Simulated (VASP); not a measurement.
SrTe: energy against strain

SrTe (rock salt, Fm-3m, 36.176 Å³/atom and stress up to 0.01 GPa in the relaxed cell, cube axes along x, y and z) under an equal strain ε along x and y, with z held. PBEsol in VASP (plane waves, PAW), 480 eV, 8×8×8 Γ-centred mesh, Gaussian smearing 0.05 eV; ions are relaxed, or left where forces stay under 0.02 eV/Å, within the symmetry of each cell.

Here s stands for strain and y for E less E0.

| strain (%) | E less E0 (meV/atom) |
|---|---|
| -1.50 | 5.32 |
| -1.00 | 2.35 |
| -0.50 | 0.60 |
| 0.00 | 0.00 |
| 0.50 | 0.49 |
| 1.00 | 2.01 |
| 1.50 | 4.51 |
| 3.00 | ? |

Fit y against s with a parabola, and predict the withheld value at s = 3.00.

Least squares gives y = -0.002 - 0.2300·s + 2.1848·s². Residuals (row less fit): 0.061, -0.063, -0.059, 0.002, 0.061, 0.057, -0.059; standard error 0.074 (degrees of freedom: 4). Twice the quadratic coefficient over the volume, 2 × 2.1848 meV × 10⁴ × 0.1602 / 36.176 Å³, is the elastic constants 2(C11 + C12) = 194 ± 3 GPa (± standard error of the fit, which holds the terms cut off). At the withheld row, y = -0.002 - 0.2300 × 3.0 + 2.1848 × 3.0² = 18.971 meV/atom. The calculation gives 17.28 meV/atom, 1.691 meV/atom below the prediction (9.8 % of the range of y in the table). The row lies outside the fitted rows, so this is an extrapolation. From the scatter of the fitted rows alone, a prediction at this place has a standard error of 0.281 meV/atom, so the miss is 6.0 times that.

A polynomial of degree 3 through the 12 other runs of the series gives 17.20 there, so most of the miss is curvature that the fit leaves out. Spin-orbit coupling is left out, which can shift these values for the heavy elements here. Rows are the converged runs of the series near zero and its far end, less any whose ions stayed unrelaxed beside relaxed ones; series whose fitted rows scatter by over a few per cent of the range, as at a crossing or softening among them, aren't shown in this form. Most that stay on the fit to the last digits aren't either.
